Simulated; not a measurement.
Worked example: self-consistent single point of FeSb (P3m1, 4 atoms in the cell) in the unnamed code.

Computed with LDA (PW92), default PAW files made with PBE (plane waves; the unnamed code).

The change in words: lattice scaled by 0.98; kpoints.mp_grid.grid: 7 7 5 → 6 6 4; scf.occupations.width: 0.1 eV → 0.05 eV. Reference geometry:
```xyz
4
Lattice="3.9947 0.0000 0.0000 -1.9974 3.4595 0.0000 0.0000 0.0000 4.9947" Properties=species:S:1:pos:R:3 pbc="T T T"
Fe     0.0000     0.0000     0.0500
Fe     0.0000     0.0000     2.4973
Sb     1.9974     1.1532     1.2487
Sb     0.0000     2.3064     3.7460
```
Moments meant for the start (each program seeds them in its own way; μB, in the order of the atoms Fe Fe Sb Sb): 4.0 4.0 0.0 0.0.

Reference input (self-consistent single point, DFT, LDA (PW92), plane waves, default PAW files made with PBE): basis.ecutwfc = 420 eV; kpoints.mp_grid.grid = 7 7 5; hamiltonian.xc = lda; hamiltonian.pseudopotentials = {kind: paw} (the program's default PAW files); magnetization.spin_polarized = true; scf.occupations.method = fermi_dirac; scf.occupations.width = 0.1 eV. This run's input differs from it in these lines:

Unnamed-code input:
```diff
@@ -2,5 +2,5 @@
   lattice:
-    - [3.994736, 0.000000, 0.000000]
-    - [-1.997368, 3.459542, 0.000000]
-    - [0.000000, 0.000000, 4.994661]
+    - [3.914841, 0.000000, 0.000000]
+    - [-1.957421, 3.390351, 0.000000]
+    - [0.000000, 0.000000, 4.894768]
   atoms:
@@ -14,3 +14,3 @@
   mp_grid:
-    grid: [7, 7, 5]
+    grid: [6, 6, 4]
 hamiltonian:
@@ -24,3 +24,3 @@
     method: fermi_dirac
-    width: 0.1 eV
+    width: 0.05 eV
 output:
```

The program printed (abridged):

```
SCF iter   1: F=—  HF=-21511.179938 eV  |F-HF|=—  |Δ(HF+E_count)|=         —  Δρ=1.62e-1 (↑1.62e-1 ↓1.35e-1)  dr2=1.65e0  dr2_m=1.27e1  M=3.023 μB ∫|m|=3.508 μB  β_m=0.30  ethr=2.64e-3  ⟨swp⟩=1.1  Hψ=10502  notcnv=0
Mixer restart at iter 1: flushing history
all-band conjugate gradients solve this SCF's bands
preconditioner: auto → Kerker (q_TF=auto, 2.707 Å⁻¹)
spin=Collinear: Kerker preconditioning applied to the charge; magnetization (m = ρ↑ − ρ↓) channel mixes plain (no charge-response kernel on spin).
   [... lines left out ...]
SCF iter  13: F=—  HF=-21511.835021 eV  |F-HF|=—  |Δ(HF+E_count)|=  6.40e-10  Δρ=6.88e-6 (↑4.81e-6 ↓6.88e-6)  dr2=8.46e-8  dr2_m=1.64e-9  M=1.757 μB ∫|m|=2.101 μB  β_m=0.98  ethr=6.16e-10  ⟨swp⟩=1.1  Hψ=2029  notcnv=0  defer=164
SCF iter  14: F=-21511.835021 eV  HF=-21511.835021 eV  |F-HF|=8.91e-8  |Δ(HF+E_count)|=   5.94e-9  Δρ=7.05e-6 (↑4.18e-6 ↓7.05e-6)  dr2=9.25e-8  dr2_m=1.32e-9  M=1.757 μB ∫|m|=2.101 μB  ethr=1.36e-10  ⟨swp⟩=8.3  Hψ=8606  notcnv=0
SCF 1 converged in 14 iterations: F = -21511.835021 eV  dr2 = 9.25e-8
Magnetization: 1.7569 μB (31.8784 up, 30.1216 down)
Absolute magnetization: 2.1015 μB (∫|ρ↑−ρ↓|, with the PAW one-centre terms)
Spin contamination: 0.0438 ħ² per cell (⟨S²⟩ above its minimum at these occupations)
Per-site moments (μB) at R_I (Å): [(0.9379647812112031, 0.9893327719902), (0.9393389847776431, 0.9893327719902), (-0.03542822965793681, 1.0507466193413166), (-0.03942513279555672, 1.0602197734534735)]
Free energy (F): -21511.835021 eV
Internal energy: -21511.810571 eV  (E = F + TS)
E sigma→0 (E₀):  -21511.822796 eV
Entropy (-TS):   -0.024450 eV (-6.113 meV/atom)
Fermi energy:    16.104923 eV
--- Forces (eV/Å), atoms counted from 1 ---
  atom   1  Fe    -0.00000000     0.00000000    -0.40138996
  atom   2  Fe     0.00000000    -0.00000000     0.18189291
   [... lines left out ...]
  atom   4  Sb     0.00000000    -0.00000000     0.10677812
--- Stress (GPa, compression-positive) ---
       -1.239941      -0.000000       0.000000
       -0.000000      -1.239941      -0.000000
        0.000000      -0.000000       0.403540
  P = ⅓ Tr σ = -0.6921 GPa (-6.921 kbar)
  The stress holds the Pulay correction. Without it, at fixed plane waves, as pw.x and ABINIT print it: P = -0.8069 GPa
```

The run converged in 14 iterations. Against the reference run the free energy drops by 16.1 meV/atom, the pressure goes from -7.61 to -0.69 GPa, the largest force goes from 0.314 to 0.401 eV/Å and the size of the net moment goes from 0.59 to 0.44 μB/atom.

The starting cell comes from a database of computed structures (which also holds hypothetical and non-ambient phases and stackings), without a prior relaxation at this level. Its lattice was rescaled by up to half a per cent. One atom was moved a little off its site on purpose. For this run, on top of that: lattice scaled by 0.98. The moments shrank to a small part of their start, a low-spin state that need not be the lowest. The unnamed code's pressure includes its estimate of the finite-basis (Pulay) stress.
